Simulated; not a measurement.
The complex Si on the C site + C on the Si site in 4H silicon carbide (the C(h) site; Si(h) 1.90 Å away, along c) and its isolated parts, with the Fermi level 1.10 eV above the valence-band maximum, each in its stable bound charge state.

Computed with PBE, PAW (plane waves to 420 eV). Set-up: 96-site cell; 2×2×2 shifted k-points; host gap 2.23 eV; charged states image-corrected; energies good to tenths of an eV; flagged in the runs: for some of the defects a host whose relaxation on this sampling wasn't shown to rest.

```tsv
defect	charge	E_f, elements as references (eV)
Si on the C site [the C(h) site]	0	3.95
C on the Si site [the Si(h) site]	0	3.63
Si on the C site + C on the Si site [started at the C(h) site; Si(h) 1.90 Å away, along c]	0	5.54
```

Binding energy, the parts less the complex: 3.95 + 3.63 − (5.54) = 2.04 eV, bound.
